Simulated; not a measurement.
How far to go with the k-point mesh at a smearing width of 0.02 eV: C (P3m1, 4 atoms in the cell)

```
C
1.0
    1.23369    -2.13681     0.00000
    1.23369     2.13681     0.00000
    0.00000     0.00000     6.73013
C
4
Direct
  0.00000   0.00000   0.25743
  0.00000   0.00000   0.75000
  0.33333   0.66667   0.25000
  0.66667   0.33333   0.75000
```

Method of the run: PBEsol, default PAW files made with PBE (plane waves).

Base settings: basis.ecutwfc = 420 eV; kpoints.mp_grid.grid = 15 15 5; hamiltonian.xc = pbesol; hamiltonian.pseudopotentials = {kind: paw} (the program's default PAW files); scf.occupations.method = gaussian; scf.occupations.width = 0.1 eV.

In this ladder: scf.occupations.width = 0.02 eV.

Only quantities that move along the ladder and can be compared are tabulated.

The count of work is k-points × plane waves × bands × iterations; it is no time. 

The starting cell has typed, rounded lattice constants, without a prior relaxation at this level. Its lattice was rescaled by up to half a per cent. One atom was moved a little off its site on purpose. The program's pressure includes its estimate of the finite-basis (Pulay) stress.

Steps (kpoints.mp_grid.grid): 5 5 2; 6 6 2; 8 8 3; 9 9 3; 11 11 4; 14 14 5; 17 17 6; 20 20 7; 30 30 10; 36 36 12.

Problem. What is the coarsest kpoints.mp_grid.grid that holds the pressure within 0.1 GPa of the last step, with all finer ones?

Solution. 8 8 3, at 0.017 of the last step's count of work; the step before is off by 0.23 GPa.

Problem. What is the coarsest kpoints.mp_grid.grid that holds the free energy within 0.5 meV/atom of the last step, with all finer ones?

Solution. 14 14 5, at 0.073 of the last step's count of work; the step before is off by 0.62 meV/atom.

Problem. What is the coarsest kpoints.mp_grid.grid that holds the forces within 0.02 eV/Å of the last step, with all finer ones?

Solution. 8 8 3, at 0.017 of the last step's count of work; the step before is off by 0.082 eV/Å.

```csv
kpoints.mp_grid.grid,free energy less the last step's (meV/atom),pressure (GPa),largest difference of a force vector from the last step's (eV/Å),count of work / last
5 5 2,9.30,-2.49,0.005,0.0070
6 6 2,20.88,-2.36,0.082,0.0098
8 8 3,-0.66,-2.61,0.001,0.017
9 9 3,4.60,-2.56,0.008,0.022
11 11 4,-0.62,-2.61,0.001,0.041
14 14 5,-0.42,-2.60,0.001,0.073
17 17 6,-0.28,-2.59,0.000,0.13
20 20 7,-0.18,-2.59,0.000,0.19
30 30 10,0.02,-2.59,0.000,0.59
36 36 12,0.00,-2.59,0.000,1.0
```

Keys are those of the program.
